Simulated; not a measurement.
# What pressure 22.5 GPa does to ZnInGaO4

Consider ZnInGaO$_{4}$ (space group R3m, No. 160; a = 3.3148 Å, c = 25.7511 Å (hexagonal axes)). This is an ordered model cell, with Ga and Zn in separate layers; in the real crystal they share the same sites at random.

Now apply this change: a hydrostatic pressure of 22.5 GPa.

Method: PBEsol, no spin-orbit coupling. Γ-centred 12×12×12 mesh, Fermi–Dirac width 0.05 eV.

| quantity | base | changed | shift |
|---|---|---|---|
| volume per atom | 11.67 Å³ | 10.52 Å³ | -1.15 Å³ |
| density | 6.38 g/cm³ | 7.08 g/cm³ | +0.70 g/cm³ |
| c/a ratio | 7.769 | 7.747 | -0.022 |
| shortest interatomic distance | 1.914 Å | 1.850 Å | -0.0634 Å |
| enthalpy H = E + PV relative to the base's energy | – | +1.55 eV/atom | – |
| band gap | 1.17 eV | 1.58 eV | +0.41 eV |
| gap character | direct at Γ | direct at Γ | – |
| width of the top valence band | 0.50 eV | 0.66 eV | +0.16 eV |
| electron mass | 0.18 mₑ along c, 0.19 mₑ across (at Γ) | 0.23 mₑ (at Γ) | – |
| valence-band top at Γ (three highest levels, from the VBM) | 0.00, 0.00, -0.57 eV | 0.00, 0.00, -0.77 eV | – |

Final structure:

```xyz
7
Lattice="1.6025 0.9252 8.2765 -1.6025 0.9252 8.2765 0.0000 -1.8504 8.2765" Properties=species:S:1:pos:R:3 pbc="T T T"
In     0.0000     0.0000    24.7668
Ga     0.0000     0.0000     5.2780
Zn     0.0000     0.0000    19.4045
O      0.0000     0.0000     3.3622
O      0.0000     0.0000    21.8217
O      0.0000     0.0000     7.1660
O      0.0000     0.0000    17.5184
```

Load acts through the strain it causes; cell and atoms are relaxed under it. Masses are band curvatures over ±0.01 Å⁻¹ around the edge. Whether these cells are dynamically stable was not tested. No other phases were tried under pressure.
